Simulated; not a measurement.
Reference: Ge (Fd-3m), r2SCAN with spin-orbit coupling, rigid bands (plane waves, PAW); axes and stresses refer to this cell.

```
CELL_PARAMETERS angstrom
      0.00000     2.83809     2.83809
      2.83809     0.00000     2.83809
      2.83809     2.83809     0.00000
ATOMIC_POSITIONS crystal
  Ge 0.00000 0.00000 0.00000
  Ge 0.25000 0.25000 0.25000
```

The band gap is 0.26 eV.

| Change | band gap |
|---|---|
| biaxial stress in (001) of 1.4 GPa (compression positive) | (withheld) |
| biaxial stress in (001) of 2.8 GPa (compression positive) | 0.30 eV |
| biaxial stress in (001) of 4.2 GPa (compression positive) | (withheld) |
| biaxial stress in (111) of 2.8 GPa (compression positive) | (withheld) |
| uniaxial stress along [110] of 1.4 GPa (compression positive) | (withheld) |

### Question
Complete the blanks.

### Answer

- biaxial stress in (001) of 1.4 GPa (compression positive), band gap: 0.32 eV
- biaxial stress in (001) of 4.2 GPa (compression positive), band gap: 0.25 eV
- biaxial stress in (111) of 2.8 GPa (compression positive), band gap: 0.25 eV
- uniaxial stress along [110] of 1.4 GPa (compression positive), band gap: 0.23 eV

 Stresses and pressures are the targets of the relaxation.  The structure type is held under load, also where the real crystal would transform.
